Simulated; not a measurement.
MgSe under load (space group R-3m), PBEsol with spin-orbit coupling, rigid bands. Condition of this run: uniaxial stress along [111] of 1 GPa (compression positive) (the target of the relaxation). Band gap 1.60 eV, N_c = 1.33e19 cm⁻³ and N_v = 2.00e19 cm⁻³ at 300 K, conductivity masses of 0.294 mₑ (electrons) and 0.731 mₑ (holes), both averaged over directions. Take k_BT = 0.02585 eV.

Q: A film of it is 8 nm thick. Estimate the confinement energies in an infinite well.

A: ħ²π²/(2m t²) = 0.376 eV·nm²/(m/mₑ × t²) gives 20.0 meV for electrons and 8.04 meV for holes, so the gap would widen to about 1.63 eV. Finite barriers and nonparabolic bands lower this, and with several valleys or bands the heaviest mass along the normal sets the lowest level, not this average.

Q: What built-in voltage has an abrupt junction with N_A = 1e17 and N_D = 1e18 cm⁻³, all dopants ionised?

A: V_bi = E_g/e − (k_BT/e) ln(N_c N_v/(N_A N_D)) = 1.60 − 0.02585 × 7.89 = 1.40 V, for the computed gap.

Q: What thermal injection velocity √(2k_BT/πm) limits a ballistic channel?

A: 9.92e6 cm/s for electrons and 6.29e6 cm/s for holes, a ratio of √(m_h/m_e) = 1.58, for dilute carriers and the direction-averaged masses. Under this load holes conduct much better along [111] than across it, so their real velocity depends on the channel's direction.

Rigid bands with the computed gap; masses take one relaxation time for all states.
